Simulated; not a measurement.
Base system: Li in the bcc (W type) structure (space group Im-3m, No. 229).

```xyz
1
Lattice="-1.7176 1.7176 1.7176 1.7176 -1.7176 1.7176 1.7176 1.7176 -1.7176" Properties=species:S:1:pos:R:3 pbc="T T T"
Li     0.0000     0.0000     0.0000
```

The other end (x = 1) is Na in the bcc (W type) structure (space group Im-3m, No. 229): 36.91 Å³/atom, gap zero.

Level of theory: PBE, PAW, 420 eV (spin-orbit coupling left out).

For the base:

```
Property                         Result
-----------------------------  --------
Shortest interatomic distance  297.5 pm
```

Perturbation: Na replaces 50.0 % of the Li, ordered in a cell of 4 atoms (starting symmetry P2_1/m) and fully relaxed.

Starting cell:

```xyz
4
Lattice="-1.9263 1.9263 1.9263 3.8526 3.8526 0.0000 -1.9263 1.9263 -5.7789" Properties=species:S:1:pos:R:3 pbc="T T T"
Li     0.0000     0.0000     0.0000
Na    -1.9263     1.9263    -1.9263
Na     0.0000     3.8526    -3.8526
Li     0.0000     3.8526     0.0000
```

Problem. Estimate the effect on the mixing energy, shortest interatomic distance and deviation of the volume from the linear.

Solution. The mixing energy is +0.05 eV/atom (to 0.01 eV only: unlike meshes or grids); the shortest interatomic distance grows by 16.6 pm to 314.1 pm; the deviation of the volume from the linear (Vegard-type) interpolation is -0.4 %.

These are small ordered cells, not random alloys; other orderings at the same x differ. No phonon test of stability was made.
